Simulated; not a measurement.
## The 1x1 (111) surface of fcc Ni, ferromagnetic

These are PBE (plane waves to 420 eV, PAW) values and carry that method's errors.

Model: 16-atom slab, 6.0 Å thick at the start (thin: gaps and levels are the slab's own), 7x7x1 mesh, Fermi-Dirac 0.1 eV, dipole correction, 8 atoms held, the rest relaxed; held to the start's symmetry, so lower structures may exist; spin-polarised, no spin-orbit, no U.

```
Property                                            Result
-----------------------------  ---------------------------
work function of the top face                      5.08 eV
energy released by relaxation                     0.000 eV
magnetic moment of the cell                       10.58 μB
cost                           very roughly 4 core-minutes
```
